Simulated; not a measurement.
The reference is BaS in the rock salt structure (space group Fm-3m, No. 225; a = 6.429 Å). Axes: x, y, z lie along the cube axes.

Level of theory: DFT with PBE, PAW potentials and a 420 eV plane-wave cutoff, no spin-orbit coupling.

Before the change:

```
Item                                        Result
-----------------------------  -------------------
Shortest interatomic distance              3.214 Å
Valence-band top at Γ          0.00, 0.00, 0.00 eV
```

One thing is altered: the cell is compressed by 0.50 % along z with no lateral relaxation, atoms relaxed at fixed cell.

Problem. What does the calculation give for the energy relative to the base after the change?

Solution. The energy is nearly the same.

Problem. What does the calculation give for the shortest interatomic distance after the change?

Solution. The shortest interatomic distance shrinks by 0.016 Å (3.214 Å → 3.198 Å).

Problem. What does the calculation give for the valence-band top at Γ after the change?

Solution. The valence-band top at Γ (three highest levels, from the VBM) goes from 0.00, 0.00, 0.00 eV to 0.00, -0.01, -0.01 eV.

The levels and masses belong to the bands next to the band gap. The cells carry an imposed strain or load. No phonon test of stability was made.
